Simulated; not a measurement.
Take ZnSe in the zinc blende structure (space group F-43m, No. 216; a = 5.733 Å) as the base.

(Cell as relaxed with PBE.)

Levels (PAW): PBE (420 eV, spin-orbit coupling left out); r2SCAN (500 eV, spin-orbit coupling left out).

Each level relaxes its own structure.

```csv
base,PBE,r2SCAN
volume per atom,23.55 Å³,22.73 Å³
lattice parameter a,5.733 Å,5.665 Å
band gap,1.15 eV,1.87 eV
```

The change: cell and atoms relaxed at a pressure of 0.7 GPa.

| quantity | PBE | r2SCAN |
|---|---|---|
| hole mass (degenerate bands, along [100]) | 0.097, 0.64, 0.64 mₑ (at Γ) | 0.13, 0.59, 0.59 mₑ (at Γ) |
| lattice parameter a | 5.710 Å | 5.646 Å |
| valley order (the lowest conduction-band minima on the path, energy above the VBM, named in the base's zone) | Γ 1.20 eV; L along ⟨111⟩ 2.51 eV | Γ 1.91 eV; L along ⟨111⟩ 3.07 eV; X along ⟨100⟩ 3.31 eV |

PBE's lattice parameter a lies 0.064 Å above r2SCAN's (1.1 %); both put the Γ valley lowest and L next. Neither level is exact; r2SCAN is the comparison here, not a measurement.

Load acts through the strain it causes; cell and atoms are relaxed under it. Effective masses come from finite differences of ±0.01 Å⁻¹. Whether these cells are dynamically stable was not tested.
